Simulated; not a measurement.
Consider a 40-atom cell of Li(Nb,Sb)O3 started in the LiNbO3 type structure, site fractions Nb 0.875, Sb 0.125, short-range order -0.14 in the first shell of the mixed sites (0 is random, a negative value favours unlike neighbours), space group R3 at the end, an ordered arrangement that its symmetry holds. Its start:

```xyz
40
Lattice="0.0000 -6.0165 -4.6805 -5.2104 3.0083 -4.6805 5.2104 3.0083 -4.6805" Properties=species:S:1:pos:R:3 pbc="T T T"
Li    -2.6131    -1.4953    -8.5979
Li     2.6168    -1.5018    -8.5979
Li     0.0000     3.0083    -8.5556
Li    -0.0038    -0.0112    -3.9173
Li     2.6047     1.5011    -6.3005
Li    -2.6076     1.5060    -6.3005
Li     0.0000    -3.0083    -6.3121
Li     0.0028     0.0011   -10.9811
Nb     2.6470     1.4590    -9.3169
Nb    -2.6652     1.4905    -9.3169
Nb     0.0000    -3.0083    -9.3615
Nb     0.0182     0.0588   -13.9975
Nb    -2.6094    -1.5116   -11.6993
Nb     2.6009    -1.4967   -11.6993
Sb     0.0000     3.0083   -11.5564
Nb     0.0086     0.0001    -7.0188
O      1.9488    -3.0549    -5.5726
O      1.9546    -0.0548   -10.2319
O      4.5726     1.4523    -5.5878
O     -0.6587     1.4552    -5.5695
O     -1.0156    -1.6613   -10.2500
O     -1.0148    -4.6727    -5.5726
O     -3.6338    -0.1738    -5.5878
O      1.5805    -0.1612    -5.5513
O     -3.5350     3.2242    -5.5513
O      1.6743     3.2143    -5.5695
O     -0.9388     1.7297   -10.2684
O     -0.9340    -1.2972    -5.5726
O      0.9233     1.7070    -3.2175
O      0.9211     4.7238    -7.8964
O      3.5188     0.2166    -7.8918
O     -1.6485     0.2066    -7.9294
O     -1.9463     2.9482    -7.8964
O     -1.9599    -0.0268    -3.2489
O     -4.5522    -1.5734    -7.8918
O      0.6653    -1.5580    -7.8981
O      3.6084    -3.1880    -7.9294
O     -1.5886    -3.1572    -7.8981
O      1.0335    -1.6515    -3.2113
O      1.0251     1.3528    -7.8964
```

Methods: PBE (plane waves to 420 eV, PAW); PBE with spin-orbit coupling (plane waves to 420 eV, PAW). Geometries and values that name no level are of the first. Values not marked SOC have no spin–orbit coupling; the runs are not spin-polarised. Its k-point mesh 3×3×3, Fermi–Dirac width 0.01 eV.

### Question
Predict the alloy's volume, bond lengths and gap.

### Answer
| Property | Result |
|---|---|
| volume per atom | 10.87 Å³ |
| Li–Nb distances between neighbouring cations (not bonds) | 3.215 Å on average, from 3.023 to 3.467 (49) |
| Li–O bonds | 2.176 Å on average, from 2.053 to 2.330 (48) |
| Nb–O bonds | 2.018 Å on average, from 1.874 to 2.165 (42) |
| O–Sb bonds | 2.019 Å on average, from 1.987 to 2.051 (6) |
| PBE gap over the mesh and a search of the zone | 3.00 eV |
| PBE+SOC gap over the mesh and listed points off it | 3.00 eV |
